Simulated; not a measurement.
One hop of interstitial H in silicon with all lengths changed by +1 %, charge state +1

Consider interstitial H in silicon with all lengths changed by +1 %, charge state +1. Level of theory: PBE, PAW (plane waves to 420 eV).

Settings: 64 host sites, the strained lattice (strain from the relaxed PBE one, atoms relaxed), a 2×2×2 k-point mesh shifted by half a step, smearing 0.01 eV, spin-restricted, no image-charge correction. No zero-point or tunnelling terms. The charge state is imposed; whether it is stable for some Fermi level was not computed. Sites that were not tried may lie lower.

Barriers: single points on a 3×3×3 k-point mesh shifted by half a step at the bands' geometries.

| Route | Start site over the lowest site run (eV) | Hop (Å) | Forward barrier (eV) | Backward barrier (eV) | Neighbours at the start | Neighbours at the saddle | Saddle order | Forward, on the band's own sampling (eV) |
|---|---|---|---|---|---|---|---|---|
| a concerted move, in which H travels most | 0.00 | 1.93 | 0.51 | 0.51 | 2 Si at 1.61 Å | Si at 1.58, 2 Si at 2.02 Å | not checked, on a symmetry element | 0.51 |

Paths come from CI-NEB runs.  A band can be held on a symmetry element, so unchecked saddle points there may be too high.
